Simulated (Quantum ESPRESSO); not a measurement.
A self-consistent single point of AlNi₃ (Pm-3m, 4 atoms in the cell) with Quantum ESPRESSO

Method of the run: PBE, PSlibrary PAW (PBE) pseudopotentials (plane waves; Quantum ESPRESSO).

Input as run:

```fortran
&CONTROL
  calculation = 'scf'
  prefix = 'run'
  outdir = './work'
  pseudo_dir = './'
  verbosity = 'high'
  tprnfor = .true.
  tstress = .true.
/
&SYSTEM
  ibrav = 0
  celldm(1) = 6.6629248716
  nat = 4
  ntyp = 2
  ecutwfc = 50
  ecutrho = 300
  occupations = 'smearing'
  smearing = 'fd'
  degauss = 0.0073499
  nspin = 2
  starting_magnetization(2) = 0.200
/
&ELECTRONS
  conv_thr = 1.0e-11
  mixing_beta = 0.4
/
ATOMIC_SPECIES
Al    26.9815  Al.pbe-n-kjpaw_psl.1.0.0.UPF
Ni    58.6934  Ni.pbe-n-kjpaw_psl.1.0.0.UPF
CELL_PARAMETERS {alat}
   1.0000000000     0.0000000000     0.0000000000
   0.0000000000     1.0000000000     0.0000000000
   0.0000000000     0.0000000000     1.0000000000
ATOMIC_POSITIONS {angstrom}
Al    0.0000000000    0.0000000000    0.0000000000
Ni    0.0000000000    1.7629340000    1.7629340000
Ni    1.7629340000    0.0000000000    1.7629340000
Ni    1.7629340000    1.7629340000    0.0000000000
K_POINTS {automatic}
8 8 8  0 0 0
```

Output, abridged:

```
     file Al.pbe-n-kjpaw_psl.1.0.0.UPF: wavefunction(s)  3S 3P renormalized
     file Ni.pbe-n-kjpaw_psl.1.0.0.UPF: wavefunction(s)  4S 3D renormalized
     Message from routine setup:
     using ibrav=0 with symmetry is DISCOURAGED, use correct ibrav instead
     G-vector sticks info
     --------------------
     sticks:   dense  smooth     PW     G-vecs:    dense   smooth      PW
     Sum        1057     697    221                25821    13997    2469

     bravais-lattice index     =            0
     lattice parameter (alat)  =       6.6629  a.u.
     unit-cell volume          =     295.7977 (a.u.)^3
     number of atoms/cell      =            4
     number of atomic types    =            2
     number of electrons       =        33.00
     number of Kohn-Sham states=           21
     kinetic-energy cutoff     =      50.0000  Ry
     charge density cutoff     =     300.0000  Ry
     scf convergence threshold =      1.0E-11
     mixing beta               =       0.4000
     number of iterations used =            8  plain     mixing
     Exchange-correlation= SLA  PW   PBX  PBC
                           (   1   4   3   4   0   0   0)

     crystal axes: (cart. coord. in units of alat)
               a(1) = (   1.000000   0.000000   0.000000 )
               a(2) = (   0.000000   1.000000   0.000000 )
               a(3) = (   0.000000   0.000000   1.000000 )

     reciprocal axes: (cart. coord. in units 2 pi/alat)
               b(1) = (  1.000000  0.000000  0.000000 )
               b(2) = (  0.000000  1.000000  0.000000 )
               b(3) = (  0.000000  0.000000  1.000000 )

     ./Al.pbe-n-kjpaw_psl.1.0.0.UPF
     Pseudo is Projector augmented-wave + core cor, Zval =  3.0
     Shape of augmentation charge: PSQ
     Using radial grid of 1135 points,  6 beta functions with:
     Q(r) pseudized with 0 coefficients

     ./Ni.pbe-n-kjpaw_psl.1.0.0.UPF
   [... lines left out ...]
         2        Ni     tau(   2) = (   0.0000000   0.5000000   0.5000000  )
         3        Ni     tau(   3) = (   0.5000000   0.0000000   0.5000000  )
         4        Ni     tau(   4) = (   0.5000000   0.5000000   0.0000000  )

   Crystallographic axes

     site n.     atom                  positions (cryst. coord.)
         1        Al     tau(   1) = (  0.0000000  0.0000000  0.0000000  )
         2        Ni     tau(   2) = (  0.0000000  0.5000000  0.5000000  )
         3        Ni     tau(   3) = (  0.5000000  0.0000000  0.5000000  )
         4        Ni     tau(   4) = (  0.5000000  0.5000000  0.0000000  )

     number of k points=    35  Fermi-Dirac smearing, width (Ry)=  0.0073
                       cart. coord. in units 2pi/alat
        k(    1) = (   0.0000000   0.0000000   0.0000000), wk =   0.0019531
        k(    2) = (   0.0000000   0.0000000   0.1250000), wk =   0.0117188
        k(    3) = (   0.0000000   0.0000000   0.2500000), wk =   0.0117188
   [... 32 lines left out ...]

     Dense  grid:    25821 G-vectors     FFT dimensions: (  40,  40,  40)

     Smooth grid:    13997 G-vectors     FFT dimensions: (  30,  30,  30)

     Initial potential from superposition of free atoms

     starting charge      32.9970, renormalised to      33.0000
     Self-consistent Calculation

     iteration #  1     ecut=    50.00 Ry     beta= 0.40
     Davidson diagonalization with overlap

---- Real-time Memory Report at c_bands before calling an iterative solver
           132 MiB given to the printing process from OS
            72 MiB allocation reported by mallinfo(arena+hblkhd)
------------------
     ethr =  1.00E-02,  avg # of iterations =  3.0

     Threshold (ethr) on eigenvalues was too large:
     Diagonalizing with lowered threshold

     Davidson diagonalization with overlap

---- Real-time Memory Report at c_bands before calling an iterative solver
           178 MiB given to the printing process from OS
            79 MiB allocation reported by mallinfo(arena+hblkhd)
------------------
     ethr =  8.38E-04,  avg # of iterations =  2.1

     total energy              =    -596.64954108 Ry
     estimated scf accuracy    <       0.24535857 Ry

     total magnetization       =     1.54 Bohr mag/cell
     absolute magnetization    =     1.68 Bohr mag/cell

   [... lines left out ...]
           185 MiB given to the printing process from OS
            88 MiB allocation reported by mallinfo(arena+hblkhd)
------------------
     ethr =  2.59E-13,  avg # of iterations =  4.2

     total energy              =    -596.74600580 Ry
     estimated scf accuracy    <          1.8E-11 Ry

     total magnetization       =     0.24 Bohr mag/cell
     absolute magnetization    =     0.30 Bohr mag/cell

     iteration # 20     ecut=    50.00 Ry     beta= 0.40
     Davidson diagonalization with overlap

---- Real-time Memory Report at c_bands before calling an iterative solver
           185 MiB given to the printing process from OS
            88 MiB allocation reported by mallinfo(arena+hblkhd)
------------------
     ethr =  1.00E-13,  avg # of iterations =  4.2

     Magnetic moment per site  (integrated on atomic sphere of radius R)
     atom   1 (R=0.292)  charge=  1.2951  magn= -0.0053
     atom   2 (R=0.292)  charge=  8.8050  magn=  0.0885
     atom   3 (R=0.292)  charge=  8.8050  magn=  0.0885
     atom   4 (R=0.292)  charge=  8.8050  magn=  0.0885
     End of self-consistent calculation

 ------ SPIN UP ------------

          k = 0.0000 0.0000 0.0000 (  1791 PWs)   bands (ev):

     2.7999   8.5649   9.2912   9.2912   9.7102   9.7102   9.7102  11.7131
    11.7131  11.7131  12.5551  12.5551  12.9098  13.1538  13.1538  13.1538
    13.8457  13.8457  13.8457  19.7652  19.7652

     occupation numbers
     1.0000   1.0000   1.0000   1.0000   1.0000   1.0000   1.0000   1.0000
     1.0000   1.0000   0.9935   0.9935   0.8149   0.2773   0.2773   0.2773
     0.0004   0.0004   0.0004   0.0000   0.0000

          k = 0.0000 0.0000 0.1250 (  1783 PWs)   bands (ev):

     2.9942   8.6157   9.1677   9.4164   9.7404   9.7404   9.7579  11.5998
    11.5998  11.6612  12.4301  12.5570  12.7248  12.7248  12.8366  13.1538
    13.1719  14.5307  14.5307  19.7454  20.1935

     occupation numbers
     1.0000   1.0000   1.0000   1.0000   1.0000   1.0000   1.0000   1.0000
     1.0000   1.0000   0.9981   0.9934   0.9655   0.9655   0.9016   0.2773
     0.2425   0.0000   0.0000   0.0000   0.0000

   [... 33 blocks of this kind left out ...]

 ------ SPIN DOWN ----------

          k = 0.0000 0.0000 0.0000 (  1791 PWs)   bands (ev):

     2.7905   8.5926   9.3432   9.3432   9.8043   9.8043   9.8043  11.7879
    11.7879  11.7879  12.6151  12.6151  13.0061  13.2982  13.2982  13.2982
    13.8345  13.8345  13.8345  19.7978  19.7978

     occupation numbers
     1.0000   1.0000   1.0000   1.0000   1.0000   1.0000   1.0000   1.0000
     1.0000   1.0000   0.9882   0.9882   0.6270   0.0831   0.0831   0.0831
     0.0004   0.0004   0.0004   0.0000   0.0000

          k = 0.0000 0.0000 0.1250 (  1783 PWs)   bands (ev):

     2.9848   8.6424   9.2135   9.4695   9.8319   9.8319   9.8536  11.6727
    11.6727  11.7344  12.4882  12.6169  12.8364  12.8364  12.9320  13.1786
    13.2982  14.5554  14.5554  19.7767  20.2177

     occupation numbers
     1.0000   1.0000   1.0000   1.0000   1.0000   1.0000   1.0000   1.0000
     1.0000   1.0000   0.9967   0.9880   0.9017   0.9017   0.7790   0.2304
     0.0831   0.0000   0.0000   0.0000   0.0000

   [... 33 blocks of this kind left out ...]

   [... lines left out ...]
     the Fermi energy is    13.0580 ev
!    total energy              =    -596.74600580 Ry
   [... lines left out ...]

     The total energy is F=E-TS. E is the sum of the following terms:
     one-electron contribution =     -52.50886391 Ry
     hartree contribution      =      73.51166963 Ry
     xc contribution           =    -128.07869674 Ry
     ewald contribution        =    -199.77588543 Ry
     one-center paw contrib.   =    -289.88403507 Ry
      -> PAW hartree energy AE =     253.38687579 Ry
      -> PAW hartree energy PS =    -252.37382706 Ry
      -> PAW xc energy AE      =    -419.26958014 Ry
      -> PAW xc energy PS      =     128.37249633 Ry
      -> total E_H with PAW    =      74.52471837 Ry
      -> total E_XC with PAW   =    -418.97578054 Ry

     total magnetization       =     0.24 Bohr mag/cell
     absolute magnetization    =     0.30 Bohr mag/cell

     convergence has been achieved in  20 iterations

     Forces acting on atoms (cartesian axes, Ry/au):

     atom    1 type  1   force =     0.00000000    0.00000000    0.00000000
   [... zero for the other atoms too ...]

     Total force =     0.000000     Total SCF correction =     0.000000

          total   stress  (Ry/bohr**3)                   (kbar)     P=       63.72
   0.00043317   0.00000000   0.00000000           63.72        0.00        0.00
   0.00000000   0.00043317   0.00000000            0.00       63.72        0.00
   0.00000000   0.00000000   0.00043317            0.00        0.00       63.72

   JOB DONE.
```

The run converged in 20 iterations.

The starting cell comes from a database of computed structures (which also holds hypothetical and non-ambient phases and stackings), without a prior relaxation at this level. Its lattice was rescaled by a random factor within 2.5 % of one. The moments shrank to a small part of their start, as can be expected of a weak itinerant ferromagnet. Such a small moment is sensitive to the volume, the smearing (Fermi–Dirac here) and the k-mesh, so its value holds for these settings only. With a pressure of about 6 GPa the cell is away from its equilibrium volume at this level.

Cost on one core of a shared machine: roughly 80 s.
